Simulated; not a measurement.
The parent structure is Ge$_{2}$Sb$_{2}$Te$_{5}$ (space group P-3m1, No. 164; a = 4.223 Å, c = 16.871 Å).

It is then changed as follows: an isotropic linear strain of +0.62 %; the atoms relax in the strained cell.

Level of theory: PBEsol, scalar-relativistic without spin-orbit coupling.

Base, band edges from the VBM (valence, conduction): K -0.74, 0.59; H -1.41, 1.50; M -0.89, 0.29; L -0.62, 0.24; A -0.18, 0.36; Γ 0.00, 0.15 eV.

Task: Give the band edges at the high-symmetry points of the new zone, measured from its valence-band maximum.

Result: 
```tsv
point	valence edge (eV)	conduction edge (eV)
Γ	0.00	0.25
M	-0.81	0.45
K	-0.65	0.72
A	-0.15	0.43
L	-0.58	0.33
H	-1.24	1.56
```

The gap is 0.22 eV, indirect, Γ → K–Γ (87 % along).

With Sb and Te present, leaving out spin-orbit coupling can change the band edges. No phonon test of stability was made. A zero or small gap of Ge2Sb2Te5 can be the functional's error rather than a property of the material.
